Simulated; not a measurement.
```yaml
crystal:
  lattice:
    - [4.07294, 0.00000, 0.00000]
    - [-2.03647, 3.52727, 0.00000]
    - [0.00000, 0.00000, 26.63672]
  atoms:
    - { symbol: Ge, position: [0.00000, 0.00000, 0.00005] }
    - { symbol: Ge, position: [0.00000, 0.00000, 0.09429] }
    - { symbol: Ge, position: [0.33333, 0.66667, 0.12556] }
    - { symbol: Ge, position: [0.33333, 0.66667, 0.21908] }
    - { symbol: Ge, position: [0.66667, 0.33333, 0.25028] }
    - { symbol: Ge, position: [0.66667, 0.33333, 0.34390] }
    - { symbol: Ge, position: [0.00000, 0.00000, 0.37513] }
    - { symbol: Ge, position: [0.00000, 0.00000, 0.46877] }
    - { symbol: Ge, position: [0.33333, 0.66667, 0.49998] }
    - { symbol: Ge, position: [0.33333, 0.66667, 0.59362] }
    - { symbol: Ge, position: [0.66667, 0.33333, 0.62485] }
    - { symbol: Ge, position: [0.66667, 0.33333, 0.71847] }
    - { symbol: Ge, position: [0.00000, 0.00000, 0.74967] }
    - { symbol: Ge, position: [0.00000, 0.00000, 0.84319] }
    - { symbol: Ge, position: [0.33333, 0.66667, 0.87446] }
    - { symbol: Ge, position: [0.33333, 0.66667, 0.96870] }
```

These are PBE (plane waves to 420 eV, PAW) values and carry that method's errors. Scalar-relativistic, without spin–orbit coupling; PBE gaps are too small against experiment. Its k-point mesh 12×12×2, Fermi–Dirac width 0.01 eV.

Q: This stack holds a planar fault. Which, and at what energy?

A: 1 × intrinsic fault in 3C of Ge, layers hcccccch; about 77 mJ/m² each.
